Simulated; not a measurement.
# Response to strain in HfO2

The reference is HfO2 in the fluorite structure (space group Fm-3m, No. 225; a = 5.059 Å). Axes: x, y, z lie along the cube axes.

Strains are applied to the cell and any free atomic positions relax; under biaxial strain the out-of-plane vector relaxes too.

All numbers come from r2SCAN, PAW, 500 eV (no SOC), earlier PAW set.

Candidates:
(a) biaxial strain +0.28 %, plane normal [001], relaxed out of plane
(b) uniaxial strain ε_yy = +1.30 %
(c) uniaxial strain ε_zz = −2.46 %

Notes on the quantities. energy relative to the base: free energy F.

Order them by energy relative to the base, highest first.

(c) uniaxial strain ε_zz = −2.46 % (+13 meV/atom), (b) uniaxial strain ε_yy = +1.30 % (+3.3 meV/atom), (a) biaxial strain +0.28 %, plane normal [001], relaxed out of plane (+0.4 meV/atom)

No phonon test of stability was made. This is not the structure that HfO2 has at room temperature and ambient pressure.
